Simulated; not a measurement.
## V: response to strain and stress

Consider V in the bcc (W type) structure (space group Im-3m, No. 229; a = 2.999 Å; relaxed with 0.1 eV smearing). Axes: x, y, z lie along the cube axes.

Strains are applied to the cell and any free atomic positions relax; under stress the whole cell relaxes.

Level of theory: PBE/PAW, spin-orbit coupling left out, earlier PAW set.

Candidates:
(a) uniaxial stress, 3 GPa compression along x
(b) isotropic strain −1.66 %
(c) isotropic strain −2.88 %

Notes on the quantities. energy relative to the base: free energy F.

### Question
Order them by energy relative to the base, lowest first.

### Answer
(a) uniaxial stress, 3 GPa compression along x (+2.3 meV/atom), (b) isotropic strain −1.66 % (+20 meV/atom), (c) isotropic strain −2.88 % (+62 meV/atom)

Beyond what the load breaks, stability against distortions was not tested. Starting moments died away, wholly or in part, for the base; another magnetic solution may exist. The final runs are not spin-polarised.
